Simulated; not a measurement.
Strongest site found for several adsorbates on bcc W (110).

These are PBE (plane waves to 420 eV, PAW) values and carry that method's errors.

Counted are starts at which the adsorbate stayed whole and on top. Thin slabs; no dispersion, zero-point or thermal terms; negative values mean more stable than the listed reference. Against a bulk solid, a positive value doesn't mean that the atom is unbound, only that it would be more stable in its own solid.

| adsorbate, area an adsorbate | reference | bonded to | E_ads (eV) | shortest bond to the host (Å) |
|---|---|---|---|---|
| Ag, 29 Å² | an atom of fcc Ag | 4 W | -0.12 | 2.77 |
| Au, 29 Å² | an atom of fcc Au | 3 W | -0.55 | 2.74 |
| H, 7 Å² | ½ H2(g) | 3 W | ? | 1.90 |
| Si, 29 Å² | an atom of silicon | 4 W | ? | 2.45 |
| H2O, 29 Å² | H2O(g) | W | -0.52 | 2.34 |
| Co, 29 Å² | an atom of hcp Co, ferromagnetic | 4 W | ? | 2.35 |
| N, 14 Å² | ½ N2(g) | 3 W | -1.62 | 1.95 |

**Question.** Complete the blanks.

**Answer.** 
- H, 7 Å², E_ads (eV): -0.73
- Si, 29 Å², E_ads (eV): -1.06
- Co, 29 Å², E_ads (eV): 0.19
